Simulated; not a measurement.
Functionals compared on the (100) surface of rutile IrO2 in its 1x1 cell (cut with top plane O, bottom plane O), outermost plane spacing 0.53 Å in the ideal cut (one of several cuts of this face), with 2 O a cell over the bulk's ratio, in the program (plane waves, PAW). The structure was relaxed with PBE; the other rows are single points on it. Cutoff 420 eV (500 eV for r2SCAN).

Slab: 14 atoms, Ir4O10, 9.6 Å thick at the start (thin: gaps and levels are the slab's own); k 12x8x1, smearing 0.1 eV, dipole-corrected; all atoms relaxed; symmetry of the start imposed; no spin, no spin-orbit, no U. These notes are the PBE run's.

```
functional  work function of the top face (eV)           rough cost of the single point
----------  ----------------------------------  ---------------------------------------
PBE                                       7.14                                        –
LDA                                          ?           around 70 core-seconds (rough)
PBEsol                                    7.16   about 60 core-seconds (a rough figure)
RPBE                                      7.00           around 60 core-seconds (rough)
r2SCAN                                    7.41  about 2.1 core-minutes (a rough figure)
```

Complete the blanks.


- LDA, work function of the top face (eV): 7.48

The program is an electronic-structure code.
